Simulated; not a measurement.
A structure of fcc Al (1 1 0) on alpha cristobalite (1 0 0), 1 H added to 3 surface sites at each interface (film strained to the substrate, started from cuts of the bulks and a machine-learned relaxation) off equilibrium:

```
CELL_PARAMETERS angstrom
      7.09880     0.00000     0.05286
      0.00000     5.08305     0.02471
      1.98610    -1.55655    27.33055
ATOMIC_POSITIONS crystal
  Si 0.71504 0.85346 0.12379
  Si 0.26373 0.23545 0.01467
  Si 0.47125 0.35164 0.11126
  Si 0.99700 0.74331 0.02610
  O  0.87659 0.78604 0.07965
  O  0.53717 0.65524 0.11943
  O  0.41801 0.30659 0.05492
  O  0.64372 0.15568 0.12101
  O  0.18304 0.94355 0.03146
  O  0.79446 0.82359 0.17700
  O  0.08133 0.43907 0.02673
  O  0.28885 0.29975 0.14901
  Si 0.65841 0.90366 0.31131
  Si 0.19228 0.27333 0.20412
  Si 0.41662 0.40015 0.29773
  Si 0.94134 0.77773 0.21806
  O  0.83938 0.83641 0.27270
  O  0.48420 0.70535 0.30157
  O  0.34676 0.33924 0.24353
  O  0.59200 0.20631 0.30617
  O  0.12159 0.97187 0.20996
  O  0.71559 0.87234 0.36689
  O  0.01232 0.47276 0.21331
  O  0.24516 0.35824 0.33935
  Si 0.59952 0.96489 0.49574
  Si 0.12756 0.32005 0.39141
  Si 0.35671 0.45312 0.48709
  Si 0.87689 0.82364 0.40409
  O  0.79091 0.88045 0.46069
  O  0.42581 0.76501 0.48163
  O  0.25622 0.37556 0.43696
  O  0.55453 0.27042 0.48261
  O  0.05538 0.01684 0.39234
  O  0.94698 0.51897 0.39681
  Al 0.22143 0.80983 0.62223
  Al 0.53339 0.44040 0.62097
  Al 0.87667 0.14382 0.62793
  Al 0.20936 0.30615 0.57068
  Al 0.57951 0.92782 0.58462
  Al 0.89745 0.62635 0.57192
  Al 0.83446 0.16015 0.72966
  Al 0.15592 0.82607 0.72475
  Al 0.50199 0.49821 0.72646
  Al 0.84115 0.65608 0.67419
  Al 0.18944 0.32363 0.67639
  Al 0.51016 0.98743 0.68437
  Al 0.45775 0.51559 0.82916
  Al 0.79547 0.16670 0.83471
  Al 0.13074 0.84606 0.82834
  Al 0.48056 0.00689 0.78540
  Al 0.81161 0.65971 0.78053
  Al 0.14226 0.33476 0.78207
  Al 0.07940 0.86176 0.92995
  Al 0.44046 0.53926 0.92977
  Al 0.74765 0.18816 0.93688
  Al 0.11112 0.35502 0.88785
  Al 0.42976 0.02296 0.88810
  Al 0.78090 0.67508 0.88173
  H  0.02012 0.86740 0.54909
  H  0.65043 0.94572 0.96544
```

All values below come from PBE (plane waves to 420 eV, PAW). Spin–orbit coupling is left out; the runs are not spin-polarised. Its k-point mesh 4×5×1, Fermi–Dirac width 0.05 eV.

Question: What forces act on the atoms (eV/Å, in the order given), and what is the pressure?

Answer: 
| atom | Fx | Fy | Fz |
|---|---|---|---|
| Si1 | -0.136 | 0.015 | 0.076 |
| Si2 | -0.317 | 0.305 | 0.436 |
| Si3 | -0.051 | -0.050 | 0.068 |
| Si4 | 1.114 | 0.131 | -0.239 |
| O5 | -0.153 | 0.010 | -0.466 |
| O6 | -0.017 | 0.044 | -0.034 |
| O7 | 0.176 | 0.042 | -0.346 |
| O8 | 0.072 | -0.007 | -0.035 |
| O9 | 0.247 | 0.186 | -0.222 |
| O10 | 0.011 | 0.012 | -0.044 |
| O11 | -0.207 | -0.009 | -0.113 |
| O12 | -0.072 | -0.010 | -0.034 |
| Si13 | 0.017 | -0.056 | 0.037 |
| Si14 | 0.066 | 0.030 | 0.037 |
| Si15 | -0.101 | -0.047 | 0.142 |
| Si16 | -0.027 | 0.045 | -0.075 |
| O17 | 0.022 | -0.010 | -0.050 |
| O18 | 0.005 | 0.015 | -0.065 |
| O19 | 0.027 | 0.011 | -0.015 |
| O20 | 0.039 | -0.009 | -0.061 |
| O21 | 0.028 | -0.009 | 0.025 |
| O22 | -0.100 | 0.029 | -0.003 |
| O23 | -0.002 | 0.001 | 0.043 |
| O24 | 0.019 | 0.006 | -0.057 |
| Si25 | 0.029 | -0.084 | -0.413 |
| Si26 | -0.051 | -0.003 | 0.022 |
| Si27 | 0.590 | -0.095 | -0.247 |
| Si28 | 0.041 | 0.044 | -0.084 |
| O29 | -0.017 | -0.072 | 0.162 |
| O30 | -0.378 | -0.447 | 0.044 |
| O31 | -0.107 | 0.094 | 0.166 |
| O32 | -0.240 | 0.085 | 0.019 |
| O33 | 0.024 | -0.006 | 0.021 |
| O34 | -0.056 | 0.015 | 0.052 |
| Al35 | -0.292 | 0.090 | 0.014 |
| Al36 | 0.205 | 0.006 | 0.150 |
| Al37 | 0.092 | 0.166 | -0.214 |
| Al38 | 0.064 | 0.054 | -0.089 |
| Al39 | -0.103 | 0.218 | -0.112 |
| Al40 | -0.193 | -0.450 | 0.472 |
| Al41 | -0.103 | -0.019 | 0.126 |
| Al42 | 0.146 | -0.070 | 0.233 |
| Al43 | -0.063 | -0.040 | 0.120 |
| Al44 | 0.126 | 0.009 | 0.140 |
| Al45 | -0.096 | -0.007 | 0.108 |
| Al46 | 0.111 | 0.020 | -0.100 |
| Al47 | 0.083 | -0.111 | 0.087 |
| Al48 | -0.050 | 0.003 | -0.144 |
| Al49 | -0.100 | -0.062 | -0.022 |
| Al50 | 0.009 | 0.025 | -0.321 |
| Al51 | -0.009 | 0.082 | -0.180 |
| Al52 | 0.091 | 0.031 | -0.185 |
| Al53 | -0.154 | -0.203 | 0.815 |
| Al54 | -0.330 | -0.489 | 0.549 |
| Al55 | 0.260 | 0.432 | -0.338 |
| Al56 | -0.214 | -0.074 | -0.005 |
| Al57 | 0.086 | -0.011 | -0.037 |
| Al58 | -0.135 | -0.053 | 0.090 |
| H59 | 0.278 | 0.380 | -0.266 |
| H60 | -0.204 | -0.137 | 0.367 |

Pressure: -0.97 GPa.
